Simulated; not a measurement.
Consider InP in the zinc blende structure (space group F-43m, No. 216).

```yaml
crystal:
  lattice:
    - [0.00000, 2.97990, 2.97990]
    - [2.97990, 0.00000, 2.97990]
    - [2.97990, 2.97990, 0.00000]
  atoms:
    - { symbol: P, position: [0.75000, 0.75000, 0.75000] }
    - { symbol: In, position: [0.00000, 0.00000, 0.00000] }
```

Cartesian axes are those of the cell as printed.

All numbers come from PBE, without spin-orbit coupling, earlier PAW set.

One thing is altered: biaxial strain −4.66 %, plane normal [001], relaxed out of plane (Cartesian); in-plane vectors clamped, the third vector and the atoms free.

Question: What does the calculation give for the ratio −ε⊥/ε∥ and energy relative to the base after the change?

Answer: The ratio −ε⊥/ε∥ comes out as 1.03; the energy rises by 33 meV/atom.

Stability against distortions was not tested.
